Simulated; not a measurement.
Data:

```
CELL_PARAMETERS angstrom
      0.00000     3.78898     3.78898
      3.78898     0.00000     3.78898
      3.78898     3.78898     0.00000
ATOMIC_POSITIONS crystal
  La 0.75000 0.75000 0.75000
  La 0.50000 0.50000 0.50000
  Rh 0.12500 0.12500 0.62500
  Rh 0.12500 0.62500 0.12500
  Rh 0.12500 0.12500 0.12500
  Rh 0.62500 0.12500 0.12500
```

Computed with PBEsol, DFPT electron-phonon coupling, linearised Boltzmann equation (plane waves, PAW, scalar-relativistic). How the cell was made: relaxed with this functional, without spin-orbit coupling.

**Question.** Estimate the phonon-limited resistivity at 300 K, by direction if it differs.

**Answer.** 28 μΩ·cm.

A metal at this level (no band gap). Only scattering by harmonic phonons is included (no impurities, grain boundaries, electron-electron scattering or thermal expansion). Spin-orbit coupling is left out. The squared frequency of the phonon mode least converged on the k mesh is uncertain by 0.14 of its value. Halving the electron mesh (20x20x20) moves the resistivity by up to 8 % at 300 K. Smearing 0.20 eV; phonons on a 3x3x3 q mesh, which this run doesn't test.

Formula and space group known from diffraction (Crystallography Open Database), not checked to be the room-temperature form: LaRh2 (Fd-3m).
